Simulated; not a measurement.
Start of a relaxation of zinc blende InSb, (110) cell, strained to CdSe (held in plane at the lattice of CdSe):

```yaml
crystal:
  lattice:
    - [4.38166, 0.00000, 0.00000]
    - [0.00000, 6.19481, 0.00000]
    - [0.00000, 0.00000, 4.88545]
  atoms:
    - { symbol: In, position: [0.00000, 0.00000, 0.00000] }
    - { symbol: Sb, position: [0.50000, 0.25000, 0.00000] }
    - { symbol: In, position: [0.50000, 0.50000, 0.50000] }
    - { symbol: Sb, position: [0.00000, 0.75000, 0.50000] }
```

Computed with PBE (plane waves to 420 eV, PAW). No spin–orbit coupling. Its k-point mesh 7×5×6, Fermi–Dirac width 0.01 eV.

Held fixed: cell quantities a, b, angles; free forces relaxed under 0.01 eV/Å.

**Question.** What does it relax into, and how much energy is released?

**Answer.** The energy falls by 0.163 eV, and the end has space group Imm2, which the start had and the run cannot lower.

```yaml
crystal:
  lattice:
    - [4.38166, 0.00000, 0.00000]
    - [0.00000, 6.19481, 0.00000]
    - [0.00000, 0.00000, 4.98001]
  atoms:
    - { symbol: In, position: [0.00000, 0.98628, 0.00000] }
    - { symbol: Sb, position: [0.50000, 0.26372, 0.00000] }
    - { symbol: In, position: [0.50000, 0.48628, 0.50000] }
    - { symbol: Sb, position: [0.00000, 0.76372, 0.50000] }
```
